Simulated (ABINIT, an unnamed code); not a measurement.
An ABINIT input for a self-consistent single point of ZrPbO₃ (P1, 5 atoms in the cell) (DFT, PBEsol, plane waves, norm-conserving pseudopotentials (PseudoDojo nc-sr-04 PBEsol standard)):

```
# ZrPbO3, PseudoDojo nc-sr-04 PBEsol standard
pp_dirpath "./"
pseudos "Zr.upf, Pb.upf, O.upf"
acell 3*1.0 Angstrom
rprim
         4.2089300000    0.0000000000    0.0000000000
         0.0000000000    4.2089300000    0.0000000000
         0.0000000000    0.0000000000    4.2089300000
natom 5
ntypat 3
znucl 40 82 8
typat 1 2 3 3 3
xcart
         7.9196512199    0.0906724647    0.0324830128
         4.0797518752    3.9404105673    3.9872818686
         3.9854684193    0.0038018805    0.0298185149
         7.9406411001    3.9570020376    7.9233099334
         7.8893793427    7.9155630053    3.9345566257
ecut 42
occopt 3
tsmear 0.05 eV
nband 29
kptopt 1
ngkpt 5 5 5
nshiftk 1
shiftk 0 0 0
nstep 80
tolvrs 1.0e-11
prtwf 0
prtden 0
prtvol 1
```

Task: Write the same calculation as an input for the unnamed code.

Result: One input that does it (others would too):

Unnamed-code input:
```yaml
crystal:
  lattice:
    - [4.208930, 0.000000, 0.000000]
    - [0.000000, 4.208930, 0.000000]
    - [0.000000, 0.000000, 4.208930]
  atoms:
    - { symbol: Zr, position: [-0.004284, 0.011400, 0.004084] }
    - { symbol: Pb, position: [0.512936, 0.495417, 0.501310] }
    - { symbol: O, position: [0.501082, 0.000478, 0.003749] }
    - { symbol: O, position: [-0.001645, 0.497503, -0.003824] }
    - { symbol: O, position: [-0.008090, -0.004798, 0.494681] }
kpoints:
  mp_grid:
    grid: [5, 5, 5]
hamiltonian:
  xc: pbesol
  pseudopotentials:
    paw: { folder: ./paw }
    kind: paw
scf:
  occupations:
    method: fermi_dirac
    width: 0.05 eV
output:
  forces: true
  eigenvalues: true
  stress: true
```

Basis, cutoffs, solver keys and any potentials are the target program's own. This input uses DFT, PBEsol, plane waves, PAW files made with PBE.

The starting cell comes from a database of computed structures (which also holds hypothetical and non-ambient phases and stackings), without a prior relaxation at this level. Its atoms were displaced at random from the sites of space group no. 221.
